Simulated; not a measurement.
A structure of WSe2 on WSe2 (WSe2 trigonal-prismatic (1H); facing Se atop Se, which symmetry holds and which is mostly a maximum against sliding) off equilibrium:

```yaml
crystal:
  lattice:
    - [3.28548, 0.00000, 0.00000]
    - [-1.64274, 2.84531, 0.00000]
    - [0.00000, 0.00000, 28.02000]
  atoms:
    - { symbol: Se, position: [0.66667, 0.33333, 0.32120] }
    - { symbol: W, position: [0.33333, 0.66667, 0.38116] }
    - { symbol: Se, position: [0.66667, 0.33333, 0.44111] }
    - { symbol: Se, position: [0.66667, 0.33333, 0.55889] }
    - { symbol: W, position: [0.33333, 0.66667, 0.61884] }
    - { symbol: Se, position: [0.66667, 0.33333, 0.67880] }
```

Calculation: PBE+D3(BJ) (plane waves to 420 eV, PAW). Spin–orbit coupling is left out. Its k-point mesh 12×12×1, Fermi–Dirac width 0.01 eV. A dipole correction is on.

What forces act on the atoms (eV/Å, in the order given)?


```
atom     Fx     Fy      Fz
----  -----  -----  ------
Se1   0.000  0.000  -0.078
W2    0.000  0.000  -0.024
Se3   0.000  0.000  -0.190
Se4   0.000  0.000   0.190
W5    0.000  0.000   0.024
Se6   0.000  0.000   0.078
```
